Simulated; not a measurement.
Worked calculations on one periodic cell of amorphous gallium oxide (Ga$_{20}$O$_{30}$): Ga20O30, 50 atoms, volume 668.9 Å³, made by a melt-quench on the CHGNet potential and relaxed with DFT. O atoms were pushed apart under 1.9 Å during the dynamics, to hinder bonds among them. It is a model cell: composition and starting density were chosen by hand, and all elements were melted together. Cycles of charging were run to anneal it. Computed with PBE, scalar-relativistic without spin-orbit coupling (plane waves to 420 eV, PAW). Sampling: a 2×2×2 Γ-centred mesh; Fermi-Dirac width 0.02 eV; no spin polarisation. Its volume was relaxed, its shape was free, and it stands at a mean pressure of 0.0 GPa with stress components up to 0.1 GPa; the relaxation ran on one k-point at (1/4, 1/4, 1/4). Its density went from a set 4.67 to 4.65 g/cm³. The cell is small and was quenched far faster than a real film, so it is one sample of the glass.

Total energies at the same level (extrapolated to zero smearing): the glass cell -92692.805 eV at 0.0 GPa; beta Ga2O3, relaxed, -18540.1190 eV for 10 atoms.

Problem. How much energy would crystallisation to that phase release at 0 K?

Solution. Per atom: -92692.805/50 − (-18540.1190/10) = -1853.8561 − (-1854.0119) = +0.1558 eV. A formula unit has 5 atoms, so this is 5 × 0.1558 = 0.779 eV, or 75 kJ/mol (1 eV = 96.485 kJ/mol). Read it as an upper bound for a slowly cooled glass; no measured value is set beside it.

Problem. Count formal charges (Ga +3, O -2). What does the count lead one to expect at the Fermi level, and what does the calculation give?

Solution. 20 × (+3) + 30 × (-2) = 0. The charges balance, so the anion-derived valence states can be full and a gap can open. On this mesh the highest filled and lowest empty level lie 1.80 eV apart, the PBE gap of this cell.

Four energies for an added electron at PBE on one k-point at (1/4, 1/4, 1/4) (charged cells in a uniform background, spin-polarised): neutral at the neutral geometry -92692.823 eV; charged at the neutral geometry -92685.070 eV; charged and relaxed -92685.097 eV; neutral at the charged geometry -92692.794 eV.

Problem. Find the two relaxation energies and their sum, the reorganisation energy.

Solution. On charging: -92685.070 − (-92685.097) = 0.027 eV. On discharging: -92692.794 − (-92692.823) = 0.029 eV. The sum is 0.056 eV. The carrier's level spreads over 45 of the 50 atoms' worth, more than a fifth of the atoms or a third of the atoms of its main element (six at least), and the sum is small, so it counts as a band carrier, whose relaxation energy shrinks as the cell grows. PBE's self-interaction favours spread-out carriers, so a hybrid can localise more.

The cell was scaled and its atoms relaxed again at each volume (one k-point at (1/4, 1/4, 1/4)): 648.8 Å³, 2.03 GPa; 668.9 Å³, 0.02 GPa; 688.9 Å³, -2.12 GPa.

Problem. Estimate the bulk modulus over this range from B = −dP/d ln V.

Solution. Between the ends: −(-2.12 − 2.03) / ln(688.9/648.8) = 69 GPa, a mean over the range at 0 K with the atoms relaxed.
